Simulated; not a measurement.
ZnS (F-43m), the program with PBEsol with spin-orbit coupling, rigid bands: band gap 2.06 eV, N_c = 1.84e18 cm⁻³ and N_v = 5.06e19 cm⁻³ at 300 K, conductivity masses of 0.179 mₑ (electrons) and 0.843 mₑ (holes). Take k_BT = 0.02585 eV.

Question: What thermal injection velocity √(2k_BT/πm) limits a ballistic channel?

Answer: 1.27e7 cm/s for electrons and 5.86e6 cm/s for holes, a ratio of √(m_h/m_e) = 2.17, for dilute carriers.

Question: Find the intrinsic carrier density and the intrinsic Fermi level.

Answer: n_i = √(N_c N_v) exp(−E_g/2k_BT) = 9.65e18 × exp(−39.84) = 4.8e1 cm⁻³. The level lies (k_BT/2) ln(N_v/N_c) = 43 meV from mid-gap (positive towards the conduction band). Each 0.1 eV added to the gap lowers n_i by a factor of 6.9.

Question: A film of it is 3 nm thick. Estimate the confinement energies in an infinite well.

Answer: ħ²π²/(2m t²) = 0.376 eV·nm²/(m/mₑ × t²) gives 233 meV for electrons and 49.6 meV for holes, so the gap would widen to about 2.34 eV. Finite barriers and nonparabolic bands lower this, and with several valleys or bands the heaviest mass along the normal sets the lowest level, not this average.

Rigid, parabolic bands with the computed gap; masses take one relaxation time for all states.
